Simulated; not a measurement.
InP (R3m), the program with PBE with spin-orbit coupling, rigid bands: Condition of this run: biaxial stress in (111) of -2 GPa (compression positive) (the target of the relaxation). band gap 0.45 eV, N_c = 2.93e17 cm⁻³ and N_v = 9.66e18 cm⁻³ at 300 K, direction-averaged conductivity masses of 0.0557 mₑ (electrons) and 0.341 mₑ (holes). Take k_BT = 0.02585 eV.

Question: Find the intrinsic carrier density and the intrinsic Fermi level.

Answer: n_i = √(N_c N_v) exp(−E_g/2k_BT) = 1.68e18 × exp(−8.70) = 2.8e14 cm⁻³. The level lies (k_BT/2) ln(N_v/N_c) = 45 meV from mid-gap (positive towards the conduction band). Each 0.1 eV added to the gap lowers n_i by a factor of 6.9.

Question: What thermal injection velocity √(2k_BT/πm) limits a ballistic channel?

Answer: 2.28e7 cm/s for electrons and 9.21e6 cm/s for holes, a ratio of √(m_h/m_e) = 2.47, for dilute carriers.

Question: A film of it is 8 nm thick. Estimate the confinement energies in an infinite well.

Answer: ħ²π²/(2m t²) = 0.376 eV·nm²/(m/mₑ × t²) gives 105 meV for electrons and 17.2 meV for holes, so the gap would widen to about 0.57 eV. Finite barriers and nonparabolic bands lower this, and the mass along the film's normal counts, not this average: under this stress holes are much lighter along [111] than within the (111) plane.

Rigid, parabolic bands with the computed gap, which PBE puts far below the measured one of InP, so that n_i comes out orders of magnitude too high; masses take one relaxation time for all states. Geometry: cell and atoms relaxed with PBEsol.
